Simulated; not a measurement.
A calculation on BaSi2 (P-3m1, No. 164; start mp-7655; another space group than a measured phase of this formula) returned lattice constant a 4.031 Å, lattice parameter c 5.259 Å, equilibrium volume per atom 24.67 Å³/atom, formation enthalpy -0.387 eV/atom.

Question: Which level of theory produced these numbers?
(A) PBE
(B) PBEsol
(C) LDA
(D) PBE-D4

Answer: D, PBE-D4

The others give: LDA 4.005 Å, 5.155 Å, 23.88 Å³/atom, -0.457 eV/atom; PBE 4.071 Å, 5.335 Å, 25.52 Å³/atom, -0.370 eV/atom; PBEsol 4.035 Å, 5.201 Å, 24.44 Å³/atom, -0.435 eV/atom.

Unless a cell is named, each level is at its own relaxed cell (LDA 23.88, PBE 25.52, PBE-D4 24.67, PBEsol 24.44 Å³/atom).

Caveats: the relaxation could not lower the start's symmetry, so the cell can be a saddle point above a distorted one (LDA, PBE, PBEsol, PBE-D4). The PBE-D4 runs warned that an interatomic distance lies near a switch of the dispersion term, which can move the relaxed cell. The program's density-functional and Hartree–Fock values are scalar-relativistic unless marked +SOC, with PAW data made under PBE.

A start named mp-… is a Materials Project structure, which can be a computed phase never made.
